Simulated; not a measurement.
## What Ni interstitial (started 1.85 Å from the nearest host atom) does to NiSi2

The parent structure is a 24-atom supercell of NiSi2 (space group Fm-3m, No. 225; a = 5.3899 Å; non-magnetic) at its relaxed geometry.

Now apply this change: one Ni atom is added in an open site, starting 1.85 Å from the nearest host atom, atoms relaxed at fixed cell.

Calculations: PBEsol (PAW; 420 eV plane waves; spin-orbit coupling left out). Γ-centred 6×6×6 mesh, Fermi–Dirac width 0.05 eV.

| quantity | base | changed | shift |
|---|---|---|---|
| pressure | -0.1 GPa | 3.2 GPa | +3.3 GPa |
| total moment of the cell | – | 0.0 μB | – |
| largest displacement of a host atom from its site in the perfect cell | – | 0.07 Å | – |
| final site of the added atom | – | 8 Si at 2.40 Å and 6 Ni at 2.71 Å | – |

Cost of the whole job for the changed cell (relaxation, final SCF and bands): roughly 40 core-minutes.

The cell is small, so the values are those of an ordered compound at a high defect concentration; dilute-limit values will differ. The added atom started off the centre of an empty Si cube and relaxed into the centre, which raised the symmetry of the defect cell from Imm2 to Fm-3m. Seeded moments were not kept for Ni interstitial (started 1.85 Å from the nearest host atom) and the base. Spin-polarised in the final run: Ni interstitial (started 1.85 Å from the nearest host atom); the other runs are not. The defect cell was run with spin polarisation allowed and ends non-magnetic.
